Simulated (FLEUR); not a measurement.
A self-consistent single point of CsCaBr3 (Pm-3m, 5 atoms in the cell) with FLEUR.

Method of the run: PBEsol, all-electron FLAPW (FLEUR), scalar-relativistic valence with spin-orbit coupling in second variation in FLEUR.

```xyz
5
Lattice="5.5836 0.0000 0.0000 0.0000 5.5836 0.0000 0.0000 0.0000 5.5836" Properties=species:S:1:pos:R:3 pbc="T T T"
Cs     0.0000     0.0000     0.0000
Ca     2.7918     2.7918     2.7918
Br     2.7918     0.0000     2.7918
Br     0.0000     2.7918     2.7918
Br     2.7918     2.7918     0.0000
```

Reference input (self-consistent single point, DFT, PBEsol, all-electron FLAPW (FLEUR), scalar-relativistic valence): Kmax = 4.1 1/bohr; GmaxXC = 14.3 1/bohr; xcFunctional = PBEs; jspins = 1; l_soc = F; mode = hist; fermiSmearingEnergy = 0.0001 Htr; mesh (inpgen div1-3) = 3 3 3; inpgen gamma flag = false; Gmax = 14.3 1/bohr; numbands = 0; maxIterBroyd = 99. This run's input differs from it in these lines:

```diff
@@ -19,2 +19,3 @@
 &kpt div1=3 div2=3 div3=3 /
+&soc 0.0 0.0 /
 &end /
@@ -32,5 +33,5 @@
       <magnetism jspins="1"/>
-      <soc l_soc="F" theta="0.0" phi="0.0" spav="F"/>
+      <soc l_soc="T" theta="0.0" phi="0.0" spav="F"/>
       <expertModes spex="0" secvar="F"/>
-      <geometryOptimization l_f="T" forcealpha="1.0" forcemix="BFGS" epsdisp="0.00001" epsforce="0.00001"/>
+      <geometryOptimization l_f="F" forcealpha="1.0" forcemix="BFGS" epsdisp="0.00001" epsforce="0.00001"/>
       <ldaU l_linMix="F" mixParam="0.05" spinf="1.0"/>
@@ -101,2 +102,5 @@
          <relPos label="                   4">.0000000000 1.000/2.000 1.000/2.000</relPos>
+         <force calculate="T" relaxXYZ="TTT"/>
+      </atomGroup>
+      <atomGroup species="Bromine (Br)">
          <relPos label="                   5">1.000/2.000 1.000/2.000 .0000000000</relPos>
```

The program printed (abridged):

```
 Iteration:     1   Distance:       3.15749157 me/bohr^3
 Iteration:     2   Distance:       2.91995492 me/bohr^3
 Iteration:     3   Distance:       1.45416034 me/bohr^3
 Iteration:     4   Distance:       0.52356514 me/bohr^3
 Iteration:     5   Distance:       0.45899313 me/bohr^3
   [... 5 lines left out ...]
 Iteration:    11   Distance:       0.00059606 me/bohr^3
 Iteration:    12   Distance:       0.00017941 me/bohr^3
 Iteration:    13   Distance:       0.00007457 me/bohr^3
 Iteration:    14   Distance:       0.00000733 me/bohr^3
 Run finished successfully
 Stop message:
   all done

[file out, last iteration]
             iter=     14
[...]
          total density-effective poten   -2.6701955447E+04
          total charge density-energy d   -4.9668834552E+02
 Updated energy parameters for spin:           1
[...]
 fermi energy and band-weighting factors:
   [... 13 lines left out ...]

[...]
FERMIE:
          first approx. to ef    (T=0)  :   0.078017 htr   (energy of the highest occ. eigenvalue)
          number of occ. states  (T=0)  :        240
          first approx. to seigv (T=0)  : -20.910849 htr
          sum of weights of occ. states :  40.000000
          sum of semicore charge        :   0.000000 e
FERHIS:  Fermi-Energy by histogram:
          bandgap                     :   0.168870 htr
   [... lines left out ...]
          charge neutrality (T=0)     :   0.000000    (zero if the highest occ. eigenvalue is "entirely" occupied)
 Direct bandgap for spin            1 :   0.16887045080420671       Htr
 ---->    free energy=                    -16281.8830616016 htr
   [... lines left out ...]
 TOTAL FORCE FOR ATOM TYPE=  4  X=  5.276   Y=  5.276   Z=  0.000
                       FX_TOT= 0.000000 FY_TOT= 0.000000 FZ_TOT= 0.000000
No new postions, force convergence required= 0.00001; max force distance= 0.00000
---->    distance of charge densities for spin  1                 it=   14:     0.000007 me/bohr**3
GENERALIZED ANDERSON MIXING: alpha=   0.05000 History-length=13
     ******* it= 14  is completed********
```

The run converged in 14 iterations. Against the reference run the gap on the mesh goes from 4.718 to 4.595 eV.

The starting cell comes from a database of computed structures (which also holds hypothetical and non-ambient phases and stackings), without a prior relaxation at this level. Its lattice was rescaled by a random factor within 2.5 % of one. Values depend on the basis (sphere radii, cutoffs, local orbitals), which need not be converged.

Cost on one core of a shared machine: roughly 2 min.
